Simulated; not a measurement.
## A computed series for YGa2: pressure series

The parent structure is YGa2 (space group P6/mmm, No. 191).

```cif
data_Ga2Y
_chemical_formula_sum 'Y1 Ga2'
_space_group_name_H-M_alt 'P6/mmm'
_space_group_IT_number 191
_space_group_name_Hall '-P 6 2'
_cell_length_a 4.16667
_cell_length_b 4.16667
_cell_length_c 4.02764
_cell_angle_alpha 90.000
_cell_angle_beta 90.000
_cell_angle_gamma 120.000
loop_
_atom_site_label
_atom_site_type_symbol
_atom_site_symmetry_multiplicity
_atom_site_Wyckoff_symbol
_atom_site_fract_x
_atom_site_fract_y
_atom_site_fract_z
_atom_site_occupancy
Y1 Y 1 a 0.00000 0.00000 0.00000 1
Ga1 Ga 2 d 0.33333 0.66667 0.50000 1
```

Cell and atoms are relaxed at each pressure.

Calculations: unnamed code, PBEsol, PAW, cutoff 420 eV, no spin-orbit coupling.

Notes on the quantities. enthalpy: H = E + PV relative to the base's energy.

```tsv
case	c/a ratio	lattice parameter a	enthalpy
base	0.967	4.167 Å	–
pressure −2 GPa	0.977	4.190 Å	-0.26 eV/atom
pressure −1 GPa	0.972	4.177 Å	-0.13 eV/atom
pressure 3 GPa	0.947	4.143 Å	+0.37 eV/atom
pressure 7 GPa	0.832	4.229 Å	+0.84 eV/atom
pressure 15 GPa	0.812	4.173 Å	+1.72 eV/atom
pressure 30 GPa	0.781	4.100 Å	+3.24 eV/atom
pressure 50 GPa	0.757	4.024 Å	+5.09 eV/atom
pressure 75 GPa	0.740	3.945 Å	+7.22 eV/atom
pressure 100 GPa	0.727	3.884 Å	+9.20 eV/atom
```

From pressure 30 GPa on, the axis ratios lie over 15 % from the base's, so the cell there is far from its starting form. Load acts through the strain it causes; cell and atoms are relaxed under it. Whether these cells are dynamically stable was not tested. No other phases were tried under pressure. All final runs are without spin polarisation.
